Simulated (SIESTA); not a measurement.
Checking a run of SIESTA on ZnGa₂O₄ (Fd-3m, 14 atoms in the cell). The aim is a self-consistent single point with DFT, GGA revPBE, numerical atomic orbitals DZP, PseudoDojo PBE standard norm-conserving potentials (rewritten from UPF to PSML).

Cell that was meant: a = 5.8902 Å, b = 5.8902 Å, c = 5.8902 Å, α = 60.00°, β = 60.00°, γ = 60.00°.

Part of the input:

```
SCF.Mixer.Method             Broyden
SCF.Mixer.Weight             0.25
SCF.Mixer.History            8
SCF.DM.Tolerance             1.0E-01
SCF.H.Tolerance              1.0 eV
Diag.ParallelOverK           true
WriteForces                  true
Charge.Mulliken              end
```

Output, abridged:

```
reinit: Reading from file input.fdf

reinit: System Name: ZnGa2O4
reinit: System Label: ZnGa2O4

   [... lines left out ...]

outcell: Cell vector modules (Ang)   :    5.890199    5.890199    5.890199
outcell: Cell angles (23,13,12) (deg):     60.0000     60.0000     60.0000
outcell: Cell volume (Ang**3)        :    144.5024
new_DM -- step:     1
Initializing Density Matrix...

Attempting to read DM from file... Failed...
DM filled with atomic data:

InitMesh: MESH = 60 x 60 x 60 = 216000
InitMesh: Mesh cutoff (required, used) =   400.000   430.166 Ry

stepf: Methfessel-Paxton step function
       Using Hermite-Gauss polynomials of order  0
        iscf     Eharris(eV)        E_KS(eV)     FreeEng(eV)     dDmax    Ef(eV) dHmax(eV)
   scf:    1   -23065.394200   -23234.379101   -23234.389079  1.589588 -1.891511 42.445234
   scf:    2   -23338.594478   -23309.109408   -23309.109408  0.749001 -5.600504  2.787157
   scf:    3   -23310.943993   -23310.205075   -23310.205075  0.055825 -5.931511  1.465810
   scf:    4   -23310.411088   -23310.345083   -23310.345083  0.024415 -6.177487  0.551322
SCF Convergence by DM+H criterion
max |DM_out - DM_in|         :     0.0244147562
max |H_out - H_in|      (eV) :     0.5513220061
SCF cycle converged after 4 iterations

Using DM_out to compute the final energy and forces

siesta: E_KS(eV) =           -23310.3451

siesta: E_KS - E_eggbox =    -23310.3451

siesta: Atomic forces (eV/Ang):
     1   -0.000809   -0.000809   -0.000809
     2    0.000809    0.000809    0.000809
     3   -0.000000    0.000000   -0.000000
     4    0.000000   -0.000000   -0.000000
     5    0.000000    0.000000   -0.000000
     6   -0.000000   -0.000000   -0.000000
     7    0.323826   -0.323764    0.323826
     8    0.323764   -0.323826   -0.323826
     9    0.323826    0.323826   -0.323764
    10   -0.323826    0.323764   -0.323826
   [... lines left out ...]
siesta: FreeEng =    -23310.345083
siesta: Cell volume =        144.502384 Ang**3
siesta:         155.05968048        127.95609433  kBar
   [... lines left out ...]
     4     1.008741   11.991259  Ga
     5     1.008741   11.991259  Ga
     6     1.008726   11.991274  Ga
     7    -0.864598    6.864598  O
     8    -0.864598    6.864598  O
     9    -0.864598    6.864598  O
    10    -0.864598    6.864598  O
    11    -0.864575    6.864575  O
    12    -0.864575    6.864575  O
    13    -0.864598    6.864598  O
    14    -0.864598    6.864598  O
 Total    -0.000000
```

Problem. Is this run sound? If not, what is wrong?

Solution. The results are close to the sound ones and would serve for rough work. The doubtful point is a convergence threshold that is too loose. A loop that stops early leaves an energy error of second order in the density error, but errors of first order in forces and stress. The run converged in 4 iterations without an error; against the sound input the free energy goes up by 1.0 meV/atom, the pressure goes from 15.26 to 15.51 GPa, the largest force moves little (0.554 to 0.563 eV/Å) and the gap on the mesh moves little (2.887 to 2.884 eV).

The sound input it was made from differs as follows (other fixes are possible):
```diff
-SCF.DM.Tolerance             1.0E-01
-SCF.H.Tolerance              1.0 eV
+SCF.DM.Tolerance             1.0E-05
```

With that input, the run converged in 14 iterations: free energy E − TS -23310.3597 eV; top of the valence band (on the code's own zero) -6.41 eV; gap on the k-point mesh 2.89 eV; pressure 15.26 GPa; largest force (vector length) 0.554 eV/Å (DFT, GGA revPBE, numerical atomic orbitals DZP, PseudoDojo PBE standard norm-conserving potentials (rewritten from UPF to PSML)).

On the sound input: the starting cell has typed, rounded lattice constants, without a prior relaxation at this level. Values carry the incompleteness of an atom-centred basis. With a pressure of about 15 GPa the cell is away from its equilibrium volume at this level.
